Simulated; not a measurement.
```xyz
28
Lattice="0.0057 -4.1077 -4.1078 -0.0241 -4.1542 4.1544 -8.2730 -0.0186 0.0300" Properties=species:S:1:pos:R:3 pbc="T T T"
Si    -3.0135    -3.0741     1.0096
Si    -7.3365    -3.1251    -3.0001
Si    -3.0121    -5.1138    -1.0262
Ge    -7.3433    -1.1038    -0.9829
Si    -1.0696    -1.0323     1.0578
Sn    -5.1510    -5.1947     1.0776
Ge    -1.0815    -3.1097     3.1325
Si    -5.1356    -3.1115    -1.0090
Ge    -0.0733    -4.1396     0.0117
Sn    -4.0883    -0.0209     0.0371
Sn    -6.2231    -2.0569     2.0815
Si    -2.0350    -2.0538    -2.0473
N     -7.5040    -0.8958     0.9858
N     -2.9677    -5.0906     0.9781
N     -1.1417    -5.1986    -1.1285
N     -5.3342    -1.2522    -1.0036
N     -4.9213    -3.1085     0.8672
N     -1.0066    -3.1621    -3.0612
N     -7.1526    -3.1188    -1.0553
N     -3.0319    -2.9284     2.9376
N     -7.3841    -3.2540     3.3420
N     -3.1207    -3.1253    -0.9891
N     -1.1233    -2.9754     1.0942
N     -5.4101    -3.1210    -2.8753
N     -4.8999    -4.9703    -0.9983
N     -1.0817    -1.0138    -0.9161
N     -7.3317    -5.3339     1.1552
N     -2.8954    -1.1854     1.1957
```

Values marked by level come from PBE (plane waves to 420 eV, PAW); PBE with spin-orbit coupling (plane waves to 420 eV, PAW); HSE06 (plane waves to 420 eV, PAW). Geometries and values that name no level are of the first. Values not marked SOC have no spin–orbit coupling. Its k-point mesh 4×4×3, Fermi–Dirac width 0.01 eV. HSE06 ran on meshes of its own (3×3×2); its edges and gaps are taken over the mesh and over extra points off it, mostly where PBE has its edges.

Task: Give the composition and order of this alloy cell, and its volume, bond lengths and gap.

Result: A 28-atom cell of (Si,Ge,Sn)3N4 started in the spinel nitride structure, site fractions Si 0.500, Ge 0.250, Sn 0.250, short-range order 0.00 in the first shell of the mixed sites (0 is random, a negative value favours unlike neighbours), space group P1 at the end.
The volume per atom is 10.08 Å³, the N–Si bonds is 1.918 Å on average, from 1.808 to 2.017 (34) and the Ge–N bonds is 1.991 Å on average, from 1.888 to 2.071 (16). The N–Sn bonds comes out as 2.089 Å on average, from 2.030 to 2.188 (14), the PBE gap over the mesh and listed points off it is 2.01 eV and the HSE06 gap (3×3×2 mesh) is 3.31 eV. The PBE+SOC gap over the mesh and listed points off it comes out as 2.02 eV.
